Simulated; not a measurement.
# (Mg,Zn)O: MgZnO$_{2}$

A 64-atom cell of (Mg,Zn)O started in the rock salt structure, site fractions Mg 0.500, Zn 0.500, short-range order -0.08 in the first shell of the mixed sites (0 is random, a negative value favours unlike neighbours), space group P1 at the end.

The mixing enthalpy is taken against the end members in the rock salt type (which need not be the stable form of ZnO), relaxed in the same cell and mesh.

Level of theory: PBE (plane waves to 420 eV, PAW). Spin–orbit coupling is left out; PBE gaps are too small against experiment. Its k-point mesh 2×2×2 shifted by 0.5, 0.5, 0.5, Fermi–Dirac width 0.01 eV.

volume per atom: 9.89 Å³
Mg–O bonds: 2.132 Å on average, from 2.116 to 2.155 (96)
O–Zn bonds: 2.161 Å on average, from 2.139 to 2.181 (96)
mixing enthalpy per site of the mixed sublattice: -9 meV
departure of the mean lattice parameter from Vegard's line: under 0.15 %, inside the noise of the relaxations
PBE gap over the mesh and listed points off it: 2.02 eV

```yaml
crystal:
  lattice:
    - [8.58439, 0.00055, -0.00213]
    - [0.00055, 8.58693, -0.00094]
    - [-0.00213, -0.00094, 8.58718]
  atoms:
    - { symbol: Mg, position: [0.49978, 0.99934, 0.00025] }
    - { symbol: Mg, position: [0.75021, 0.24953, 0.00035] }
    - { symbol: Zn, position: [0.74947, 0.00064, 0.24989] }
    - { symbol: Zn, position: [0.99975, 0.99978, 0.99937] }
    - { symbol: Zn, position: [0.25065, 0.24966, 0.99979] }
    - { symbol: Zn, position: [0.50097, 0.49889, 0.00028] }
    - { symbol: Zn, position: [0.75032, 0.74930, 0.00014] }
    - { symbol: Zn, position: [0.24992, 0.99957, 0.25026] }
    - { symbol: Mg, position: [0.49901, 0.25001, 0.25028] }
    - { symbol: Mg, position: [0.75020, 0.50015, 0.25027] }
    - { symbol: Zn, position: [0.49991, 0.00027, 0.50047] }
    - { symbol: Mg, position: [0.75016, 0.25006, 0.49975] }
    - { symbol: Mg, position: [0.74976, 0.99952, 0.74994] }
    - { symbol: Mg, position: [0.00073, 0.49948, 0.00030] }
    - { symbol: Zn, position: [0.25000, 0.74961, 0.99956] }
    - { symbol: Zn, position: [0.99931, 0.25064, 0.24996] }
    - { symbol: Zn, position: [0.24981, 0.50052, 0.25005] }
    - { symbol: Mg, position: [0.50009, 0.74989, 0.25001] }
    - { symbol: Mg, position: [0.00021, 0.00061, 0.49933] }
    - { symbol: Zn, position: [0.24986, 0.24985, 0.50038] }
    - { symbol: Zn, position: [0.50037, 0.49986, 0.49992] }
    - { symbol: Zn, position: [0.75089, 0.75056, 0.49974] }
    - { symbol: Mg, position: [0.24959, 0.00027, 0.75009] }
    - { symbol: Mg, position: [0.49979, 0.24995, 0.74995] }
    - { symbol: Mg, position: [0.74978, 0.50045, 0.74996] }
    - { symbol: Mg, position: [0.00011, 0.75048, 0.24960] }
    - { symbol: Zn, position: [0.00011, 0.50116, 0.50026] }
    - { symbol: Mg, position: [0.25055, 0.74995, 0.49984] }
    - { symbol: Zn, position: [0.99877, 0.25025, 0.74991] }
    - { symbol: Mg, position: [0.25019, 0.49971, 0.75004] }
    - { symbol: Zn, position: [0.49932, 0.75032, 0.75004] }
    - { symbol: Mg, position: [0.00011, 0.75008, 0.75001] }
    - { symbol: O, position: [0.74627, 0.25342, 0.25033] }
    - { symbol: O, position: [0.99722, 0.50362, 0.24697] }
    - { symbol: O, position: [0.99733, 0.24751, 0.49925] }
    - { symbol: O, position: [0.25251, 0.25056, 0.25060] }
    - { symbol: O, position: [0.50285, 0.50028, 0.24955] }
    - { symbol: O, position: [0.74979, 0.74699, 0.25045] }
    - { symbol: O, position: [0.99970, 0.99713, 0.25189] }
    - { symbol: O, position: [0.50279, 0.24937, 0.49940] }
    - { symbol: O, position: [0.75080, 0.49695, 0.50074] }
    - { symbol: O, position: [0.00324, 0.75350, 0.49911] }
    - { symbol: O, position: [0.74649, 0.25034, 0.74975] }
    - { symbol: O, position: [0.00002, 0.50330, 0.75335] }
    - { symbol: O, position: [0.99737, 0.25190, 0.00065] }
    - { symbol: O, position: [0.25037, 0.74956, 0.25313] }
    - { symbol: O, position: [0.49987, 0.99967, 0.24700] }
    - { symbol: O, position: [0.24959, 0.50238, 0.50332] }
    - { symbol: O, position: [0.49766, 0.75073, 0.49682] }
    - { symbol: O, position: [0.75308, 0.00338, 0.50329] }
    - { symbol: O, position: [0.25287, 0.25022, 0.74954] }
    - { symbol: O, position: [0.50003, 0.49754, 0.75063] }
    - { symbol: O, position: [0.75238, 0.74964, 0.74948] }
    - { symbol: O, position: [0.99989, 0.99685, 0.74721] }
    - { symbol: O, position: [0.50308, 0.24642, 0.00082] }
    - { symbol: O, position: [0.75353, 0.49629, 0.99944] }
    - { symbol: O, position: [0.00028, 0.74752, 0.00054] }
    - { symbol: O, position: [0.24707, 0.99756, 0.50352] }
    - { symbol: O, position: [0.24741, 0.74971, 0.74657] }
    - { symbol: O, position: [0.49966, 0.00253, 0.75336] }
    - { symbol: O, position: [0.24755, 0.49941, 0.99682] }
    - { symbol: O, position: [0.50000, 0.75246, 0.00322] }
    - { symbol: O, position: [0.74763, 0.00292, 0.99658] }
    - { symbol: O, position: [0.25200, 0.00000, 0.99664] }
```
